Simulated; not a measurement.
The parent structure is Cu3N (space group Pm-3m, No. 221; a = 3.7648 Å). Axes: x, y, z lie along the cube axes.

Structures relaxed with PBEsol (PAW, no SOC), earlier PAW set.

Base:

Simulated powder pattern, Cu Kα1, λ = 1.54056 Å (kinematic, ideal powder, no thermal factors, no anomalous dispersion; the 14 strongest lines at most, above 2 %, up to 2θ = 90°):

| 2θ (°) | I/Imax (%) | hkl |
|---|---|---|
| 23.61 | 64 | (100) |
| 33.64 | 22 | (110) |
| 41.51 | 100 | (111) |
| 48.31 | 60 | (200) |
| 54.45 | 22 | (210) |
| 60.15 | 8.3 | (211) |
| 70.72 | 34 | (220) |
| 75.73 | 9.1 | (221) |
| 80.63 | 3.4 | (310) |
| 85.47 | 32 | (311) |

Now apply this change: biaxial strain −3.32 %, plane normal [110], relaxed out of plane (Cartesian); in-plane vectors clamped, the third vector and the atoms free.

After the change:

Simulated powder pattern, Cu Kα1, λ = 1.54056 Å (kinematic, ideal powder, no thermal factors, no anomalous dispersion; the 14 strongest lines at most, above 2 %, up to 2θ = 90°):

```csv
2θ (°),d (Å),I/Imax (%),hkl
23.58,3.769,82,(100)
24.44,3.640,37,(001)
34.22,2.618,27,(101)
40.93,2.203,100,(111)
43.01,2.101,87,(1 -1 1)
48.25,1.885,77,(200)
50.08,1.820,34,(002)
54.81,1.674,14,(201)
56.07,1.639,19,(102)
67.66,1.384,13,(220)
72.08,1.309,41,(202)
83.60,1.156,22,(311)
87.77,1.111,29,(113)
88.75,1.101,11,(222)
```

The indices refer to the base's conventional cell; one index is shown for lines that coincide. The space group is now Cmmm (No. 65).

Stability against distortions was not tested. All final runs are without spin polarisation.
